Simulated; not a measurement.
Cell of (BeSe)6/(ZnS)6 zinc blende (001) superlattice on ZnS, with its geometry taken from a PBE run:

```yaml
crystal:
  lattice:
    - [3.84930, 0.00000, 0.00000]
    - [0.00000, 3.84930, 0.00000]
    - [0.00000, 0.00000, 31.22030]
  atoms:
    - { symbol: Be, position: [0.00000, 0.00000, 0.99726] }
    - { symbol: Se, position: [0.50000, 0.00000, 0.03702] }
    - { symbol: Be, position: [0.50000, 0.50000, 0.07667] }
    - { symbol: Se, position: [0.00000, 0.50000, 0.11643] }
    - { symbol: Be, position: [0.00000, 0.00000, 0.15617] }
    - { symbol: Se, position: [0.50000, 0.00000, 0.19590] }
    - { symbol: Be, position: [0.50000, 0.50000, 0.23564] }
    - { symbol: Se, position: [0.00000, 0.50000, 0.27537] }
    - { symbol: Be, position: [0.00000, 0.00000, 0.31510] }
    - { symbol: Se, position: [0.50000, 0.00000, 0.35485] }
    - { symbol: Be, position: [0.50000, 0.50000, 0.39471] }
    - { symbol: Se, position: [0.00000, 0.50000, 0.43379] }
    - { symbol: Zn, position: [0.00000, 0.00000, 0.48262] }
    - { symbol: S, position: [0.50000, 0.00000, 0.52620] }
    - { symbol: Zn, position: [0.50000, 0.50000, 0.56985] }
    - { symbol: S, position: [0.00000, 0.50000, 0.61344] }
    - { symbol: Zn, position: [0.00000, 0.00000, 0.65704] }
    - { symbol: S, position: [0.50000, 0.00000, 0.70063] }
    - { symbol: Zn, position: [0.50000, 0.50000, 0.74422] }
    - { symbol: S, position: [0.00000, 0.50000, 0.78781] }
    - { symbol: Zn, position: [0.00000, 0.00000, 0.83139] }
    - { symbol: S, position: [0.50000, 0.00000, 0.87498] }
    - { symbol: Zn, position: [0.50000, 0.50000, 0.91856] }
    - { symbol: S, position: [0.00000, 0.50000, 0.96259] }
```

Computed with HSE06 (plane waves to 420 eV, PAW). Scalar-relativistic, without spin–orbit coupling. Its k-point mesh 5×5×1, Fermi–Dirac width 0.01 eV. HSE06 ran on meshes of its own (5×5×1); its edges and gaps are taken over the mesh and over extra points off it, mostly where PBE has its edges.

Give the plane-averaged electrostatic potential energy of an electron along the normal (the smooth PAW potential), about its mean over the cell.


```csv
z (Å),V (eV)
0.000,0.34
0.289,0.57
0.723,0.53
1.012,0.70
1.445,0.61
1.734,0.44
2.024,0.56
2.457,0.40
2.746,0.59
3.180,0.51
3.469,0.69
3.903,0.63
4.192,0.46
4.481,0.56
4.914,0.39
5.203,0.61
5.637,0.50
5.926,0.68
6.215,0.71
6.649,0.47
6.938,0.54
7.371,0.38
7.661,0.61
8.094,0.49
8.383,0.66
8.672,0.72
9.106,0.49
9.395,0.52
9.829,0.39
10.118,0.62
10.407,0.45
10.840,0.65
11.129,0.73
11.563,0.50
11.852,0.51
12.286,0.36
12.575,0.50
12.864,0.35
13.298,0.72
13.587,0.90
14.020,0.90
14.309,0.85
14.598,0.27
15.032,-1.18
15.321,-0.78
15.755,0.15
16.044,-0.49
16.477,-0.97
16.766,-0.60
17.056,0.11
17.489,-0.61
17.778,-1.22
18.212,-0.19
18.501,0.13
18.790,-0.54
19.224,-0.96
19.513,-0.54
19.946,0.16
20.235,-0.70
20.669,-1.04
20.958,-0.11
21.247,0.09
21.681,-0.88
21.970,-0.95
22.403,-0.10
22.693,0.13
22.982,-0.78
23.415,-0.98
23.704,-0.03
24.138,-0.28
24.427,-0.90
24.861,-0.76
25.150,-0.04
25.439,0.08
25.872,-1.16
26.161,-0.92
26.595,0.19
26.884,-0.34
27.173,-0.92
27.607,-0.71
27.896,0.01
28.330,-0.44
28.619,-1.19
29.052,-0.34
29.341,0.23
29.630,-0.45
30.064,-1.22
30.353,-1.11
30.787,0.07
31.076,0.23
```
